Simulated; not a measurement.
```
CELL_PARAMETERS angstrom
      5.80038     0.00184     0.00138
      0.00202     9.78715    -0.03021
     -0.00125    -0.01705     5.27656
ATOMIC_POSITIONS crystal
  Hf 0.57647 0.37604 0.29963
  Sn 0.57970 0.87263 0.28936
  Hf 0.92528 0.37611 0.79945
  Hf 0.92783 0.87438 0.78936
  Hf 0.42690 0.12399 0.79543
  Sn 0.41879 0.62601 0.79397
  Hf 0.07580 0.12482 0.29568
  Sn 0.08243 0.62533 0.29295
  O  0.86022 0.48810 0.12886
  O  0.85536 0.98758 0.11816
  O  0.64176 0.48898 0.62891
  O  0.63955 0.98589 0.61916
  O  0.13856 0.01446 0.62466
  O  0.14370 0.51206 0.62144
  O  0.35670 0.01006 0.12290
  O  0.35912 0.51197 0.12253
  O  0.36075 0.23701 0.46743
  O  0.35068 0.74283 0.46892
  O  0.14166 0.23670 0.96787
  O  0.14018 0.73748 0.96458
  O  0.64208 0.26340 0.96816
  O  0.64179 0.76083 0.96091
  O  0.85976 0.26365 0.46899
  O  0.85494 0.75968 0.46268
```

All values below come from PBE (plane waves to 420 eV, PAW). Spin–orbit coupling is left out. Its k-point mesh 4×2×4, Fermi–Dirac width 0.01 eV.

**Question.** Give the composition and order of this alloy cell, and its volume, bond lengths and gap.

**Answer.** A 24-atom cell of (Hf,Sn)O2 started in the polar orthorhombic (Pca2_1) structure, site fractions Hf 0.625, Sn 0.375, short-range order +0.20 among the nearest mixed sites of the first mixed sublattice (0 is random, a negative value favours unlike neighbours), space group P1 at the end.
| Property | Result |
|---|---|
| volume per atom | 12.48 Å³ |
| Hf–O bonds (within 1.22 times the sum of covalent radii) | 2.109 Å on average, from 2.036 to 2.196 (30) |
| O–Sn bonds (within 1.22 times the sum of covalent radii) | 2.098 Å on average, from 2.044 to 2.157 (18) |
| check of the structure type | not passed: over a tenth of the atoms count other neighbours than the ideal type within 1.2 times their shortest bond (scaled by covalent radii), so no mixing enthalpy is given |
| PBE gap over the mesh and listed points off it | 3.06 eV |
